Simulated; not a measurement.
The reference is SnSe in the GeS type structure (space group Pnma, No. 62; a = 11.2301 Å, b = 4.1117 Å, c = 4.2372 Å).

Level of theory: PBEsol-D3(BJ) (PAW, no spin-orbit coupling).

One change was made to it. Results:

```tsv
quantity	base	after
density	6.71 g/cm³	8.28 g/cm³
band gap	0.21 eV	zero
shortest interatomic distance	273.1 pm	262.8 pm
```

**Question.** Which of these changes matches the shifts?
A) pressure 4.2 GPa
B) pressure 60 GPa
C) pressure 45 GPa
D) pressure 18 GPa
E) pressure 1.8 GPa

**Answer.** D, pressure 18 GPa. For comparison, the density in the other runs: pressure 60 GPa gives 10.30 g/cm³; pressure 45 GPa gives 9.62 g/cm³; pressure 1.8 GPa gives 6.96 g/cm³; pressure 4.2 GPa gives 7.24 g/cm³.

A case with no gap was solved on a k-mesh chosen for an insulator, which is coarse for it. From pressure 60 GPa on, the axis ratios lie over 15 % from the base's, so the cell there is far from its starting form. Load acts through the strain it causes; cell and atoms are relaxed under it. No phonon test of stability was made. Competing high-pressure phases were not computed. All final runs are without spin polarisation. Along this pressure series the structure jumps between pressure 1.8 GPa and pressure 4.2 GPa; cells beyond that are another form of it. The D3 term's C6 switches between coordination references near this geometry, which can add small steps to energies. A zero or small gap of SnSe can be the functional's error rather than a property of the material.
